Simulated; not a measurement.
Take WS$_{2}$ in the 2H-MoS2 type structure (space group P6_3/mmc, No. 194; a = 3.115 Å, c = 11.773 Å, as relaxed with PBEsol-D3(BJ), which packs the layers more closely than measured; layered, stacked along the Cartesian z axis) as the base. Axes: x lies along a and z along c of the hexagonal cell.

The change: tensile biaxial strain of 0.70 % in the plane normal to [001], as in epitaxy on a mismatched substrate; the out-of-plane cell vector and the atoms relax.

Levels (PAW): PBEsol-D3(BJ) (420 eV, without spin-orbit coupling); r2SCAN (500 eV, spin-orbit coupling left out); HSE06 (420 eV, spin-orbit coupling left out).

At the geometry relaxed with PBEsol-D3(BJ), these levels gave the following band gaps, in shuffled order: (a) 1.19 eV, (b) 0.66 eV, (c) 0.81 eV.

Problem. Match each gap to its level.

Solution. (a) HSE06; (b) PBEsol-D3(BJ); (c) r2SCAN.

Single points use the geometry relaxed with PBEsol-D3(BJ). HSE06 was sampled on its mesh, a few special points and the semilocal edge points, so its gap is an upper bound. With W present, leaving out spin-orbit coupling can change the band edges. No phonon test of stability was made.
